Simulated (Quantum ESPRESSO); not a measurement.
Input and output of a self-consistent single point for a (111) slab of Li2O (cut from a parent of space group no. 225; 6 atoms in the cell) (Quantum ESPRESSO).

Computed with LDA (PW92), PseudoDojo standard norm-conserving (LDA) pseudopotentials (plane waves; Quantum ESPRESSO 7.5).

The change in words: vacuum of 6 angstrom (first run: 14 Å); tstress: true → default; tefield: default → true; dipfield: default → true; edir: default → 3; emaxpos: default → 0.97; eopreg: default → 0.05; and 1 further keys. Reference geometry:
```
Li2O
1.0
    3.25050     0.00000     0.00000
   -1.62525     2.81501     0.00000
    0.00000     0.00000    17.98101
Li O
4 2
Direct
  0.66667   0.33333   0.38930
  0.00000   0.00000   0.46310
  0.33333   0.66667   0.53690
  0.66667   0.33333   0.61070
  0.33333   0.66667   0.42620
  0.00000   0.00000   0.57380
```

Reference input (self-consistent single point, DFT, LDA (PW92), plane waves, PseudoDojo standard norm-conserving (LDA) pseudopotentials): ecutwfc = 85 Ry; occupations = smearing; smearing = fd; degauss = 0.00147 Ry; mixing_mode = local-TF; potentials = {Li: Li.upf, O: O.upf}; K_POINTS = automatic 4 4 1 0 0 0; conv_thr = 1e-10 Ry; mixing_beta = 0.2. This run's input differs from it in these lines:

```diff
@@ -6,3 +6,4 @@
     tprnfor = .true.,
-    tstress = .true.,
+    tefield = .true.,
+    dipfield = .true.,
 /
@@ -11,3 +12,3 @@
     celldm(1) = 6.1425531959,
-    celldm(3) = 5.531770066853,
+    celldm(3) = 3.070604077733,
     nat = 6,
@@ -18,2 +19,6 @@
     degauss = 0.00147,
+    edir = 3,
+    emaxpos = 0.970,
+    eopreg = 0.05,
+    eamp = 0.0,
 /
@@ -28,8 +33,8 @@
 ATOMIC_POSITIONS bohr
-Li    3.0712765979    1.7732023706   13.2280994079
-Li    0.0000000000    0.0000000000   15.7357297911
-Li    6.1425531959    3.5464047412   18.2434621119
-Li    3.0712765979    1.7732023706   20.7510924952
-O     6.1425531959    3.5464047412   14.4819315891
-O     6.1425531959    0.0000000000   19.4972603140
+Li    3.0712765979    1.7732023706    5.6691744975
+Li    0.0000000000    0.0000000000    8.1768096939
+Li    6.1425531959    3.5464047412   10.6845391971
+Li    3.0712765979    1.7732023706   13.1921743935
+O     6.1425531959    3.5464047412    6.9230015264
+O     0.0000000000    0.0000000000   11.9383473646
 K_POINTS automatic
```

Log, with long lists cut:

```
     Self-consistent Calculation

     iteration #  1     ecut=    85.00 Ry     beta= 0.20

     Adding external electric field

     Computed dipole along edir(3) :
        Dipole                0.0475 Ry au,          0.1206 Debye
        Dipole field          0.0010 Ry au,

        Potential amp.       -0.0347 Ry
        Total length         17.9183 bohr

     total energy              =    -123.77177992 Ry
     estimated scf accuracy    <       1.39808766 Ry

     iteration #  2     ecut=    85.00 Ry     beta= 0.20

     Adding external electric field

     Computed dipole along edir(3) :
   [... lines left out ...]
        Dipole                0.0010 Ry au,          0.0024 Debye
        Dipole field          0.0000 Ry au,

        Potential amp.       -0.0007 Ry
        Total length         17.9183 bohr

     total energy              =    -123.43783768 Ry
     estimated scf accuracy    <          1.8E-10 Ry

     iteration # 28     ecut=    85.00 Ry     beta= 0.20

     Adding external electric field

     Computed dipole along edir(3) :
        Dipole                0.0010 Ry au,          0.0024 Debye
        Dipole field          0.0000 Ry au,

        Potential amp.       -0.0007 Ry
        Total length         17.9183 bohr
     End of self-consistent calculation

     the Fermi energy is     0.6290 ev

!    total energy              =    -123.43783768 Ry
     estimated scf accuracy    <          6.3E-11 Ry
     smearing contrib. (-TS)   =       0.00000000 Ry
     internal energy E=F+TS    =    -123.43783768 Ry

     electric field correction =       0.00000002 Ry

     convergence has been achieved in  28 iterations

     Forces acting on atoms (cartesian axes, Ry/au):

     atom    1 type  1   force =    -0.00000000   -0.00000000    0.01405892
     atom    2 type  1   force =    -0.00000000   -0.00000000   -0.00009122
     atom    3 type  1   force =     0.00000000   -0.00000000    0.00005263
     atom    4 type  1   force =    -0.00000000    0.00000000   -0.01410078
     atom    5 type  2   force =     0.00000000    0.00000000   -0.00262112
     atom    6 type  2   force =    -0.00000000    0.00000000    0.00270157

     Total force =     0.020265     Total SCF correction =     0.000014

   JOB DONE.
```

The run converged in 28 iterations. Against the reference run the free energy hardly moves (within 1 meV/atom), the largest force goes from 0.352 to 0.363 eV/Å and the gap on the mesh goes from 2.775 to 2.347 eV.

The starting cell has typed, rounded lattice constants, without a prior relaxation at this level. The slab is cut from that crystal, and its faces are unrelaxed. Its lattice was rescaled by up to half a per cent. Spin polarisation is off, though cut faces can carry moments; a gap of a slab can lie between surface states.

Cost on one core of a shared machine: roughly 50 s.
